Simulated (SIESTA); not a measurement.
**Worked example: self-consistent single point of a (001) slab of AlCo (cut from a parent of space group no. 221; 6 atoms in the cell) in SIESTA**

Computed with GGA PBE, numerical atomic orbitals TZP, PseudoDojo PBE standard norm-conserving potentials (rewritten from UPF to PSML) (SIESTA 5.4.2).

Input:

```
# files in the folder: Al.psml Co.psml (PseudoDojo PBE standard)
SystemName  AlCo
SystemLabel siesta

NumberOfAtoms                6
NumberOfSpecies              2
%block ChemicalSpeciesLabel
  1 13 Al
  2 27 Co
%endblock ChemicalSpeciesLabel
LatticeConstant              2.774853 Ang
%block LatticeVectors
     1.000000000    0.000000000    0.000000000
     0.000000000    1.000000000    0.000000000
     0.000000000    0.000000000    8.306205770
%endblock LatticeVectors
AtomicCoordinatesFormat      Fractional
%block AtomicCoordinatesAndAtomicSpecies
     0.000000000    0.000000000    0.408257000  1
     0.000000000    0.000000000    0.530581000  1
     0.000000000    0.000000000    0.652906000  1
     0.500000000    0.500000000    0.347094000  2
     0.500000000    0.500000000    0.469419000  2
     0.500000000    0.500000000    0.591743000  2
%endblock AtomicCoordinatesAndAtomicSpecies

XC.functional                GGA
XC.authors                   PBE
PAO.BasisSize                TZP
PAO.EnergyShift              0.01 Ry
MeshCutoff                   300 Ry
%block kgrid.MonkhorstPack
   12   0   0  0.0
    0  12   0  0.0
    0   0   1  0.0
%endblock kgrid.MonkhorstPack
OccupationFunction           MP
OccupationMPOrder            0
ElectronicTemperature        136.0 meV

MaxSCFIterations             150
SCF.Mixer.Method             Pulay
SCF.Mixer.Weight             0.2
SCF.Mixer.History            6
SCF.DM.Tolerance             1.0E-04
Diag.ParallelOverK           true
WriteForces                  true
```

The program printed (abridged):

```
reinit: Reading from file input.fdf

reinit: System Name: AlCo
reinit: System Label: siesta

coor:   Atomic-coordinates input format  =     Fractional

siesta: Atomic coordinates (Bohr) and species
siesta:      0.00000   0.00000  17.78178  1        1
siesta:      0.00000   0.00000  23.10964  1        2
siesta:      0.00000   0.00000  28.43755  1        3
siesta:      2.62186   2.62186  15.11780  2        4
siesta:      2.62186   2.62186  20.44571  2        5
siesta:      2.62186   2.62186  25.77358  2        6

siesta: System type = slab

initatomlists: Number of atoms, orbitals, and projectors:      6   126   108

siesta: ******************** Simulation parameters ****************************
redata: Spin configuration                          = none
redata: Time-Reversal Symmetry                      = T
redata: Number of Atomic Species                    =        2
redata: Mesh Cutoff                                 =   300.0000 Ry
redata: Net charge of the system                    =     0.0000 |e|
redata: Min. number of SCF Iter                     =        0
redata: Max. number of SCF Iter                     =      150
redata: SCF convergence failure will abort job
redata: SCF mix quantity                            = Hamiltonian
redata: Mix DM or H after convergence               =   F
redata: Recompute H after scf cycle                 =   F
redata: Mix DM in first SCF step                    =   T
redata: No kicks to SCF
redata: DM Mixing Weight for Kicks                  =     0.5000
redata: Require Harris convergence for SCF          =   F
redata: Harris energy tolerance for SCF             =     0.000100 eV
redata: Require DM convergence for SCF              =   T
redata: DM tolerance for SCF                        =     0.000100
redata: Require EDM convergence for SCF             =   F
redata: EDM tolerance for SCF                       =     0.001000 eV
redata: Require H convergence for SCF               =   T
redata: Hamiltonian tolerance for SCF               =     0.001000 eV
redata: Require (free) Energy convergence for SCF   =   F
redata: (free) Energy tolerance for SCF             =     0.000100 eV
redata: Using DFT-D3 dispersion                     =   F
redata: Using Saved Data (generic)                  =   F
redata: Method of Calculation                       = Diagonalization
redata: Electronic Temperature                      =  1578.2145 K
redata: Number of TDED substeps                     =        3
redata: Dynamics option                             = Single-point calculation
redata: Save all siesta data in one NC              =   F
redata: ***********************************************************************

%block SCF.Mixers
  Pulay
%endblock SCF.Mixers

%block SCF.Mixer.Pulay
  # Mixing method
  method pulay
  variant stable

  # Mixing options
  weight 0.2000
  weight.linear 0.2000
  history 6
%endblock SCF.Mixer.Pulay

DM_history_depth set to one: no extrapolation allowed by default for geometry relaxation
Size of DM history Fstack: 1
Total number of electrons:    60.000000
Total ionic charge:    60.000000

* ProcessorY, Blocksize:    1  64

* Orbital distribution balance (max,min):   126   126

k-point displ. along   1 input, could be:     0.00    0.50
k-point displ. along   2 input, could be:     0.00    0.50
 Kpoints in:           84 . Kpoints trimmed:           79

siesta: k-grid: Number of k-points = 79
siesta: k-points from Monkhorst-Pack grid
siesta: k-cutoff (effective) =    11.524 Ang
siesta: k-point supercell and displacements
siesta: k-grid:    12     0     0      0.000
siesta: k-grid:     0    12     0      0.000
siesta: k-grid:     0     0     1      0.000

diag: Algorithm                                     = D&C
diag: Parallel over k                               =   F
diag: Use parallel 2D distribution                  =   F
diag: Parallel block-size                           = 64
diag: Parallel distribution                         =     1 x     1
diag: Used triangular part                          = Lower
diag: Absolute tolerance                            =  0.100E-15
diag: Orthogonalization factor                      =  0.100E-05
diag: Memory factor                                 =  1.0000

superc: Internal auxiliary supercell:     7 x     7 x     1  =      49
superc: Number of atoms, orbitals, and projectors:    294   6174   5292

                        Single-point calculation

superc: Internal auxiliary supercell:     7 x     7 x     1  =      49
superc: Number of atoms, orbitals, and projectors:    294   6174   5292

outcell: Unit cell vectors (Ang):
        2.774853    0.000000    0.000000
        0.000000    2.774853    0.000000
        0.000000    0.000000   23.048500

outcell: Cell vector modules (Ang)   :    2.774853    2.774853   23.048500
outcell: Cell angles (23,13,12) (deg):     90.0000     90.0000     90.0000
outcell: Cell volume (Ang**3)        :    177.4691
new_DM -- step:     1
Initializing Density Matrix...

Attempting to read DM from file... Failed...
DM filled with atomic data:

InitMesh: MESH = 30 x 30 x 250 = 225000
InitMesh: Mesh cutoff (required, used) =   300.000   323.046 Ry

stepf: Methfessel-Paxton step function
       Using Hermite-Gauss polynomials of order  0

        iscf     Eharris(eV)        E_KS(eV)     FreeEng(eV)     dDmax    Ef(eV) dHmax(eV)
   scf:    1   -12462.447086   -12616.232038   -12616.285270  1.837429 -3.029090 60.557147
   scf:    2    -7066.646460   -10908.723137   -10908.749005  1.420528 -3.977913311.328967
   scf:    3   -12861.353827   -12607.039824   -12607.081090  1.256625 -6.153570 69.295265
   scf:    4   -12534.685973   -12642.104322   -12642.166734  0.546288 -5.333386 58.312232
   scf:    5   -12664.538297   -12663.409029   -12663.454483  0.285706 -4.929190 29.295628
   scf:    6   -12228.434774   -12546.989967   -12547.076422  0.591175 -3.820157 99.418482
   [... 9 lines left out ...]
   scf:   16   -12679.284344   -12679.284327   -12679.346021  0.000436 -4.258715  0.015990
   scf:   17   -12679.284395   -12679.284363   -12679.346025  0.000390 -4.260872  0.003834
   scf:   18   -12679.284369   -12679.284366   -12679.346025  0.000131 -4.261025  0.001778
   scf:   19   -12679.284369   -12679.284368   -12679.346026  0.000064 -4.260795  0.001554
   scf:   20   -12679.284373   -12679.284370   -12679.346026  0.000084 -4.260985  0.000781

SCF Convergence by DM+H criterion
max |DM_out - DM_in|         :     0.0000835222
max |H_out - H_in|      (eV) :     0.0007813124
SCF cycle converged after 20 iterations

Using DM_out to compute the final energy and forces

siesta: E_KS(eV) =           -12679.2844

siesta: E_KS - E_eggbox =    -12679.2844

siesta: Atomic forces (eV/Ang):
     1   -0.000000   -0.000000   -0.990841
     2   -0.000000    0.000000   -0.389877
     3   -0.000000    0.000000    0.315291
     4    0.000000   -0.000000    0.329592
     5   -0.000000   -0.000000    0.127694
     6   -0.000000   -0.000000    0.604127
   Tot   -0.000000   -0.000000   -0.004014
   Max    0.990841
   Res    0.309398    sqrt( Sum f_i^2 / 3N )
   Max    0.990841    constrained

Stress tensor Voigt[x,y,z,yz,xz,xy] (kbar):       -6.32       -6.32      -26.78        0.00       -0.00       -0.00
(Free)E + p*V (eV/cell)   -12677.8904
Target enthalpy (eV/cell)   -12679.3460

siesta: Program's energy decomposition (eV):
siesta: Ebs     =     -1962.539978
siesta: Eions   =     15748.590590
siesta: Ena     =      1241.893616
siesta: Ekin    =      5640.696390
siesta: Enl     =     -1519.055779
siesta: Eso     =         0.000000
siesta: Edftu   =         0.000000
siesta: DEna    =        86.794752
siesta: DUscf   =         2.321276
siesta: DUext   =         0.000000
siesta: Ex      =     -2264.722614
siesta: Ec      =      -118.621420
siesta: Exc     =     -2383.344034
siesta: Eharris =    -12679.284373
siesta: Etot    =    -12679.284370
siesta: FreeEng =    -12679.346026

siesta: Atomic forces (eV/Ang):
siesta:      1   -0.000000   -0.000000   -0.990841
siesta:      2   -0.000000    0.000000   -0.389877
siesta:      3   -0.000000    0.000000    0.315291
siesta:      4    0.000000   -0.000000    0.329592
siesta:      5   -0.000000   -0.000000    0.127694
siesta:      6   -0.000000   -0.000000    0.604127
siesta: ----------------------------------------
siesta:    Tot   -0.000000   -0.000000   -0.004014

siesta: Stress tensor (static) (eV/Ang**3):
siesta:    -0.003945   -0.000000    0.000000
siesta:    -0.000000   -0.003945    0.000000
siesta:    -0.000000    0.000000   -0.016716

siesta: Cell volume =        177.469052 Ang**3

siesta: Pressure (static):
siesta:                Solid            Molecule  Units
siesta:           0.00008933          0.00002884  Ry/Bohr**3
siesta:           0.00820235          0.00264756  eV/Ang**3
siesta:          13.14161881          4.24185671  kBar

siesta: Electric dipole (a.u.)  =   -0.000000    0.000000   -0.027332
siesta: Electric dipole (Debye) =   -0.000000    0.000000   -0.069472
```

The run converged in 20 iterations.

The starting cell comes from a database of computed structures (which also holds hypothetical and non-ambient phases and stackings), without a prior relaxation at this level. The slab is cut from that crystal, and its faces are unrelaxed. Its lattice was rescaled in the plane by a random factor within 2.5 % of one. Spin polarisation is off. Values carry the incompleteness of an atom-centred basis.

Cost on one core of a shared machine: roughly 2 min.
